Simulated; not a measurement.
**Energy of the reaction between neutral defects in AlN (wurtzite, P6₃mc): levels of theory**

We look at the energy of the reaction between neutral defects in AlN (wurtzite, P6₃mc). Reaction: cell B + Al (fcc) → cell A. Negative: the products are lower in energy.

A: a supercell of 72 sites of AlN (wurtzite, P6₃mc) with Zn off the lattice sites (3 N at 2.02 Å and 6 Al at 2.29–2.39 Å); spin state with PBE: run without spin.

B: a supercell of 72 sites of AlN (wurtzite, P6₃mc) with Zn on an Al site (4 N at 2.02–2.03 Å); partly filled levels (a metallic host or states in the gap) with PBE; an odd number of electrons; spin state with PBE: net moment 1.0 μB a cell.

The program with PAW potentials; structures come from PBE relaxations, nuclei static, no net charge. The program runs with its default PAW set. Other levels take these structures. The lattices are those relaxed with PBE, so at other levels the solids can be strained, which adds to the spread. Larger cells are relaxed from a start prepared with the learned potential CHGNet, on a coarser mesh till forces fall under 0.03 eV/Å, which some starts already meet. A dispersion term (D3(BJ), or D4 for r2SCAN) was computed beside these levels and is taken off wherever the name lacks it. No search over spin orders was made beyond those shown. Cell A has symmetry P3m1 within 0.02 Å and got no random move, so less symmetric positions, which may lie lower, weren't tried.

```json
[
 {"Level": "PBE", "value (eV)": "3.96"},
 {"Level": "PBE+D3(BJ)", "value (eV)": "3.54"},
 {"Level": "LDA", "value (eV)": "2.92"},
 {"Level": "PBEsol", "value (eV)": "___"},
 {"Level": "RPBE", "value (eV)": "___"}
]
```

What belongs in the gaps?


- PBEsol, value (eV): 3.42
- RPBE, value (eV): 4.35

The levels shown span 1.43 eV, from LDA (2.92) to RPBE (4.35).
